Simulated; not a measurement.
Consider SiO2 (space group P3_221, No. 154; a = 4.949 Å, c = 5.441 Å). Axes: x lies along a and z along c of the hexagonal cell.

The values are results of PBEsol, scalar-relativistic without spin-orbit coupling, not measurements.

It is then changed as follows: uniaxial strain ε_zz = +1.50 %, all other strain components held at zero; the atoms relax in the strained cell.

Problem. Predict the stress tensor and what it implies for the stiffness.

Solution. Stress of the strained cell less that of the base (GPa, compression positive):
```
  -0.10    0.00    0.00
   0.00   -0.10    0.00
   0.00    0.00   -1.35
```

Then −Δσ_ii/ε with ε = 0.0150 gives secant stiffness values (nonlinear terms included at this strain): C33 ≈ 90 GPa.

No phonon test of stability was made.
